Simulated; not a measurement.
**HfN with two functionals, 3 layers**

Base system: HfN in the rock salt structure (space group Fm-3m, No. 225; a = 4.5480 Å). Axes: x, y, z lie along the cube axes.

(Cell as relaxed with PBE.)

Levels (PAW, earlier PAW set): PBE (420 eV, no spin-orbit coupling); r2SCAN (500 eV, scalar-relativistic without spin-orbit coupling).

Each level relaxes its own structure.

| base | PBE | r2SCAN |
|---|---|---|
| volume per atom | 11.76 Å³ | 11.59 Å³ |
| lattice parameter a | 4.548 Å | 4.526 Å |
| band gap | zero | zero |

It is then changed as follows: a free-standing slab of 3 layers (6 atoms, 2 a layer) is cut normal to the z axis, with 15 Å of vacuum and the in-plane cell held at bulk.

| quantity | PBE | r2SCAN |
|---|---|---|
| excess energy per area of both faces (slab less bulk energy over the cell's area: twice a surface energy) (uncertain by up to 0.09 J/m²) | 2.8 J/m² | ___ |
| shortest interatomic distance | 2.140 Å | ___ |

Predict the r2SCAN column.


- excess energy per area of both faces (slab less bulk energy over the cell's area: twice a surface energy) (uncertain by up to 0.09 J/m²), r2SCAN: 3.2 J/m²
- shortest interatomic distance, r2SCAN: 2.129 Å

PBE's excess energy per area of both faces lies 0.4 J/m² below r2SCAN's; PBE's shortest interatomic distance lies 0.011 Å above r2SCAN's (0.5 %). Neither level is exact; r2SCAN is the comparison here, not a measurement.

Slab and bulk use different k-meshes, which limits the precision of the excess energy. Stability against distortions was not tested. The final runs are not spin-polarised. An odd electron count without spin: HfN.
